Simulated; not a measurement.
## Hypothetical fluorite YbSi2: thickness series

Start from YbSi₂ in the fluorite structure (space group Fm-3m, No. 225; a = 6.457 Å; a hypothetical phase, not in the database extracts checked). Axes: x, y, z lie along the cube axes.

Free-standing slabs (3 atom(s) a layer) normal to [111] with 15 Å of vacuum; in-plane cell held at bulk. The atoms were relaxed from Si-terminated cuts, and every slab keeps P-3m1 symmetry. The slabs of 2, 4, 5 and 6 layers rearrange strongly and end with Yb outermost, so they are no longer simple cuts of fluorite and the thickness grows unevenly. Each row is the structure its relaxation reached, not necessarily the lowest for that number of layers.

The values are results of PBE (PAW; 420 eV plane waves; spin-orbit coupling left out), earlier PAW set, not measurements.

```csv
case,thickness between the outermost nuclei,shortest interatomic distance
base,–,2.796 Å
1 layer,1.38 Å,2.725 Å
2 layers,4.79 Å,2.375 Å
3 layers,8.43 Å,2.695 Å
4 layers,11.79 Å,2.413 Å
5 layers,18.41 Å,2.698 Å
6 layers,18.75 Å,2.402 Å
```

The state of the 4f shell was not checked for lower solutions. Whether these cells are dynamically stable was not tested. Starting moments died away, wholly or in part, for the base; another magnetic solution may exist. All final runs are without spin polarisation.
